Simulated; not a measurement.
Consider CsPbCl$_{3}$ in the cubic perovskite structure (space group Pm-3m, No. 221; a = 5.736 Å). Axes: x, y, z lie along the cube axes.

One thing is altered: uniaxial strain ε_yy = +5.30 %, all other strain components held at zero; the atoms relax in the strained cell.

Levels (PAW): PBE (420 eV, no spin-orbit coupling); r2SCAN (500 eV, spin-orbit coupling left out); HSE06 (420 eV, spin-orbit coupling left out); PBE+SOC (420 eV, with spin-orbit coupling).

One geometry, relaxed with PBE, under each level:

```tsv
level	band gap	lowest conduction level above the VBM at special points	electron mass	hole mass	pressure
PBE	2.16 eV	A 2.16 eV; R 2.65 eV; M 2.83 eV; Z 3.07 eV	0.14 mₑ along y, 0.95 mₑ across (at A)	0.32 mₑ along y, 0.22 mₑ across (at A)	-0.89 GPa
r2SCAN	___	___	–	–	___
HSE06	2.90 eV	A 2.90 eV; R 3.42 eV; M 3.59 eV; Γ 4.64 eV	–	–	–
PBE+SOC	1.11 eV	A 1.11 eV; R 1.93 eV; M 1.89 eV; Z 2.72 eV	0.21 mₑ (at A)	0.27 mₑ along y, 0.18 mₑ across (at A)	-0.95 GPa
```

Give the withheld r2SCAN results.


- r2SCAN, band gap: 2.53 eV
- r2SCAN, lowest conduction level above the VBM at special points: A 2.53 eV; R 3.04 eV; M 3.23 eV; Z 3.48 eV
- r2SCAN, pressure: -1.61 GPa

Single points use the geometry relaxed with PBE. Their cutoffs differ, which shifts pressures a little. HSE06 was sampled on its mesh, a few special points and the semilocal edge points, so its gap is an upper bound. Differences between runs with and without spin-orbit coupling are approximate. With Pb present, leaving out spin-orbit coupling can change the band edges. Effective masses come from finite differences of ±0.01 Å⁻¹. No phonon test of stability was made. Many cubic perovskites are stable only at high temperature; tilts and polar distortions were not tested. This is not the structure that CsPbCl3 has at room temperature and ambient pressure. k-point labels follow each cell's own Brillouin zone.
